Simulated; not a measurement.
## Response to strain in PbO

The reference is PbO (space group P4/nmm, No. 129; a = 4.034 Å, c = 4.994 Å; layered, stacked along the Cartesian z axis).

Strains are applied to the cell and any free atomic positions relax.

Calculations: DFT with PBE-D3(BJ), PAW potentials and a 420 eV plane-wave cutoff, without spin-orbit coupling.

Notes on the quantities. pressure: mean of the normal stresses, compression positive.

```csv
isotropic strain (%),pressure (GPa)
-3,4.4
-2.4,3.3
-1.8,2.4
-1.2,?
-0.6,0.7
0,0.0
```

Problem. Fit P = P₀ − Bδ + Cδ² with δ = (1 + ε)³ − 1 to the rows shown and predict the withheld row.

Solution. Least squares on the printed values gives P₀ = 0.0 GPa, B = 36.3 GPa (at held cell shape), C = 159 GPa (largest residual 0.0 GPa); this predicts 1.5 GPa, and the run gives 1.5 GPa, in agreement.

No phonon test of stability was made. The program warned that a D3 coordination switch lies within reach, so dispersion energies are less smooth here.
